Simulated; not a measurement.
System: Os vacancy in TiOs (Pm-3m) (neutral cell). The step: one Os atom jumps into the vacancy from a nearby Os site; the atom moves 3.09 Å along (-1.00, 0.00, 0.00) of the unit cell; the moving atom starts with neighbours 5 Os at 3.09; 4 Ti at 2.66, 4 Ti at 2.68 Å and ends with 5 Os at 3.09; 4 Ti at 2.66, 4 Ti at 2.68 Å. A PBE band (plane-wave PAW, a 2×2×3 k-point mesh shifted by half a step, 36 host sites, 42 SCF runs with any check of the saddle's order, static, no finite-size correction) gives a forward barrier of 4.56 eV. The saddle point's order was not checked, and it lies on a symmetry element of the cell, where a band can be held. Forms of the defect that were not tried may lie lower.

Single points at the band's start and saddle point can refine it. Rough cost of one point, in units of the band's mean SCF on the same machine:

```csv
Level,Cost of one point
"PBE, a 3×3×5 k-point mesh shifted by half a step",about 4
"r2SCAN at 500 eV, a 2×2×3 k-point mesh shifted by half a step",about 3
```

### Question
Which of these move the barrier by more than 0.1 eV, and how far does each move it?

### Answer
PBE, a 3×3×5 k-point mesh shifted by half a step: +0.48 eV; r2SCAN at 500 eV, a 2×2×3 k-point mesh shifted by half a step: +0.24 eV. Each functional is compared with PBE at the same k-points.

The program is a code for electronic structure.
